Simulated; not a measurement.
Cells marked so need not be the phases stable at ambient conditions, and some may be hypothetical.

No gap correction and no spin-orbit coupling; mid-gap values are interpolated between computed energies.

A. KNbO3 (P4mm, the tetragonal high-temperature phase, not the ambient one, 5 atoms a cell, 13.2 Å³ an atom, -4 GPa at this level), along the normal of (110)
B. Sr₄P₂O (I4/mmm, not sure to be the ambient phase, 7 atoms a cell, 26.5 Å³ an atom), along the normal of (100)
C. Cs2Pt (P6_3/mmc, not sure to be the ambient phase, 6 atoms a cell, 38.4 Å³ an atom), along the normal of (110)
D. Sr$_{3}$BiN (Pm-3m, anti-perovskite, not sure to be the ambient phase, 5 atoms a cell, 28.7 Å³ an atom), along the normal of (110)
E. Tl2WO4 (P-3m1, not sure to be the ambient phase, 14 atoms a cell, 22.8 Å³ an atom, -4 GPa at this level), along the normal of (101)

Problem. Rank these by mid-gap decay constant of the slowest evanescent state (lowest first), as r2SCAN run with an electronic-structure code gives it.

Solution. D (0.07 1/Å), B (0.14 1/Å), A (0.22 1/Å), C (0.25 1/Å), E (0.39 1/Å)
